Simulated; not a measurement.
# SrTiO$_{3}$ (Pm-3m) under uniaxial stress along [110]

Cell and atoms are relaxed with PBEsol to each stress (compression positive); bands and masses by PBEsol with spin-orbit coupling, rigid bands (plane waves, PAW). Strains are changes of length against the unloaded cell.

```yaml
crystal:
  lattice:
    - [3.89113, 0.00000, 0.00000]
    - [0.00000, 3.89113, 0.00000]
    - [0.00000, 0.00000, 3.89113]
  atoms:
    - { symbol: Sr, position: [0.00000, 0.00000, 0.00000] }
    - { symbol: Ti, position: [0.50000, 0.50000, 0.50000] }
    - { symbol: O, position: [0.50000, 0.00000, 0.50000] }
    - { symbol: O, position: [0.00000, 0.50000, 0.50000] }
    - { symbol: O, position: [0.50000, 0.50000, 0.00000] }
```

```
stress (GPa)  strain [110] (%)  strain [1−10] (%)  strain [00−1] (%)  gap (eV)  mean mₑ*
------------  ----------------  -----------------  -----------------  --------  --------
-2.00                     0.70              -0.18              -0.15     1.816      0.67
-1.00                     0.35              -0.09              -0.08     1.827      0.66
0                            0                  0                  0     1.837      0.65
1.00                     -0.34               0.09               0.07     1.833      0.66
2.00                     -0.68               0.18               0.15     1.825      0.67
```

[110] is the direction of the load. Masses are conductivity masses at 300 K in electron masses, harmonic means over x, y and z.

Q: From the two loads next to zero, find the Young modulus and the ratio of transverse to axial strain, taking [1−10].

A: Between -1.00 and 1.00 GPa the strain along [110] changes by -0.69 % and that along [1−10] by 0.18 %. The modulus is 2.00/0.0069 = 290 GPa and the ratio of the strains 0.26 (PBEsol, atoms relaxed).

Q: How fast does the gap move on either side of zero load?

A: Under tension, (1.816 − 1.837) eV over -2.00 GPa = 10 meV/GPa, or about -3.0 eV per unit strain; under compression, (1.825 − 1.837) eV over 2.00 GPa = -6 meV/GPa, or about 1.8 eV per unit strain. The two slopes part by 16 meV/GPa; gaps are resolved to about 0.01 eV, which allows 10 meV/GPa, so they differ, even in sign: the gap has a turning point near zero load.

Masses are those of dilute carriers in rigid bands with one relaxation time, without polarons. Third decimals of gaps are kept for the arithmetic. Every relaxation keeps the starting phase (space group Cmmm under this load), so a transition, a distortion that breaks the symmetry or fracture can't show.
